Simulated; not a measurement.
```
CELL_PARAMETERS angstrom
      4.08805     0.00000     0.00000
     -2.04403     3.54036     0.00000
      0.00000     0.00000    42.51950
ATOMIC_POSITIONS crystal
  Zn 0.33333 0.66667 0.99958
  Se 0.33333 0.66667 0.05800
  Zn 0.66667 0.33333 0.07733
  Se 0.66667 0.33333 0.13574
  Zn 0.33333 0.66667 0.15507
  Se 0.33333 0.66667 0.21348
  Zn 0.66667 0.33333 0.23281
  Se 0.66667 0.33333 0.29122
  Zn 0.33333 0.66667 0.31055
  Se 0.33333 0.66667 0.36895
  Zn 0.66667 0.33333 0.38812
  Se 0.66667 0.33333 0.44626
  Cd 0.33333 0.66667 0.47277
  Se 0.33333 0.66667 0.53515
  Cd 0.66667 0.33333 0.56172
  Se 0.66667 0.33333 0.62407
  Cd 0.33333 0.66667 0.65066
  Se 0.33333 0.66667 0.71302
  Cd 0.66667 0.33333 0.73962
  Se 0.66667 0.33333 0.80198
  Cd 0.33333 0.66667 0.82858
  Se 0.33333 0.66667 0.89094
  Cd 0.66667 0.33333 0.91761
  Se 0.66667 0.33333 0.98023
```

Methods: PBE (plane waves to 420 eV, PAW); HSE06 (plane waves to 420 eV, PAW); HSE06 with spin-orbit coupling (plane waves to 420 eV, PAW). Geometries and values that name no level are of the first. Values not marked SOC have no spin–orbit coupling; PBE gaps are too small against experiment. Its k-point mesh 9×9×1, Fermi–Dirac width 0.01 eV. HSE06 ran on meshes of its own (6×6×1, 6×6×3); its edges and gaps are taken over the mesh and over extra points off it, mostly where PBE has its edges.

**Question.** This cell holds two materials in layers. Name them, and give its gap and the valence-band offset between them.

**Answer.** A (0001) superlattice of 6 layers of ZnSe and 6 of CdSe (both in the wurtzite type), in-plane lattice that of ZnSe strained by +1 %; the cell holds Zn6Se12Cd6 (ZnSe held in this type, which need not be the stable form). Offsets are the edge of CdSe less that of ZnSe.
```
Property                                                                                  Value
------------------------------------------------------------------------  ---------------------
strain of bulk ZnSe held on this lattice, in plane and along the normal   +1.00 %, then -0.56 %
strain of bulk CdSe held on this lattice, in plane and along the normal   -6.73 %, then +5.71 %
PBE gap of the superlattice over the mesh and listed points off it                      0.37 eV
slope of the mean potential energy in ZnSe                                       +2.1 MV/cm × e
slope of the mean potential energy in CdSe                                       -1.7 MV/cm × e
HSE06 gap of the superlattice over the mesh and listed points off it                    1.23 eV
HSE06+SOC gap of the superlattice over the mesh and listed points off it                1.09 eV
valence offset, CdSe less ZnSe (PBE)                                                   +0.40 eV
valence offset, CdSe less ZnSe (HSE06 edges on the PBE line-up)                        +0.46 eV
```
